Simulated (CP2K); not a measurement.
Worked example: self-consistent single point of a (111) slab of Li2O (cut from a parent of space group no. 225; 6 atoms in the cell) in CP2K.

Method of the run: LDA (Pade form), GPW, DZVP-MOLOPT-SR-GTH basis, GTH-PADE potentials (GTH_POTENTIALS) (CP2K).

```
Li2O
1.0
    3.25050     0.00000     0.00000
    1.62525     2.81501     0.00000
    0.00000     0.00000    17.98101
Li O
4 2
Direct
  0.33333   0.33333   0.38930
  0.00000   0.00000   0.46310
  0.66667   0.66667   0.53690
  0.33333   0.33333   0.61070
  0.66667   0.66667   0.42620
  0.00000   0.00000   0.57380
```

Reference input (self-consistent single point, DFT LDA (Pade form), GPW, DZVP-MOLOPT-SR-GTH basis, GTH-PADE potentials (GTH_POTENTIALS)): CUTOFF = 450 Ry; REL_CUTOFF = 50 Ry; SMEAR/METHOD = FERMI_DIRAC; ELECTRONIC_TEMPERATURE = 232.09 K; KPOINTS/SCHEME = MONKHORST-PACK 4 4 1; GAMMA_CENTERED = T; XC_FUNCTIONAL = PADE; Li/BASIS_SET = DZVP-MOLOPT-SR-GTH-q3; Li/POTENTIAL = GTH-PADE-q3; O/BASIS_SET = DZVP-MOLOPT-SR-GTH-q6; O/POTENTIAL = GTH-PADE-q6; METHOD = GPW. This run's input differs from it in these lines:

```diff
@@ -40,3 +40,3 @@
     &KPOINTS
-      SCHEME MONKHORST-PACK 4 4 1
+      SCHEME MONKHORST-PACK 16 16 1
       GAMMA_CENTERED T
```

Log, with long lists cut:

```
 SCF WAVEFUNCTION OPTIMIZATION

  Step     Update method      Time    Convergence         Total energy    Change
     1 NoMix/Diag. 0.40E+00      -     0.69092355       -62.0484556228 -6.20E+01
     2 Broy./Diag. 0.40E+00      -     0.26731794       -58.5364099678  3.51E+00
     3 Broy./Diag. 0.40E+00      -     0.04286251       -61.4740623792 -2.94E+00
     4 Broy./Diag. 0.40E+00      -     0.03118270       -61.4011515350  7.29E-02
     5 Broy./Diag. 0.40E+00      -     0.01744059       -61.5192616777 -1.18E-01
     6 Broy./Diag. 0.40E+00      -     0.03576488       -61.7119071587 -1.93E-01
   [... 18 lines left out ...]
    25 Broy./Diag. 0.40E+00      -     0.00000014       -61.7474346569  5.40E-07
    26 Broy./Diag. 0.40E+00      -     0.00000020       -61.7474344409  2.16E-07
    27 Broy./Diag. 0.40E+00      -     0.00000018       -61.7474345406 -9.96E-08
    28 Broy./Diag. 0.40E+00      -     0.00000005       -61.7474344819  5.87E-08
  *** SCF run converged in    28 steps ***

  Overlap energy of the core charge distribution:               0.00000000000039
  Self energy of the core charge distribution:               -107.41241651600114
  Core Hamiltonian energy:                                     24.88894412904088
  Hartree energy:                                              34.81253009159252
  Exchange-correlation energy:                                -14.03649218650729
  Electronic entropic energy:                                  -0.00000000000000
  Fermi energy:                                                -0.02892436359008

  Total energy:                                               -61.74743448187465
  Total energy (extrapolated to T->0):                        -61.74743448187465

   [... lines left out ...]

 STRESS| Analytical stress tensor [bar]
 STRESS|                        x                   y                   z
 STRESS|      x       -3.27352567558E+04   2.16860107561E+00   2.15083716921E-02
 STRESS|      y        2.16860107561E+00  -3.27378534477E+04   4.90705224854E-04
 STRESS|      z        2.15083716921E-02   4.90705224854E-04  -6.83827378748E+03
 STRESS| 1/3 Trace                                            -2.41037946637E+04
```

The run converged in 28 iterations. Against the reference run the free energy is nearly the same (within 1 meV/atom), the largest force goes from 0.167 to 0.161 eV/Å and the gap on the mesh moves little (2.837 to 2.840 eV).

The starting cell has typed, rounded lattice constants, without a prior relaxation at this level. The slab is cut from that crystal, and its faces are unrelaxed. Its lattice was rescaled by up to half a per cent. Spin polarisation is off, though cut faces can carry moments; a gap of a slab can lie between surface states. Values carry the incompleteness of an atom-centred basis.

Cost on one core of a shared machine: roughly 2 min.
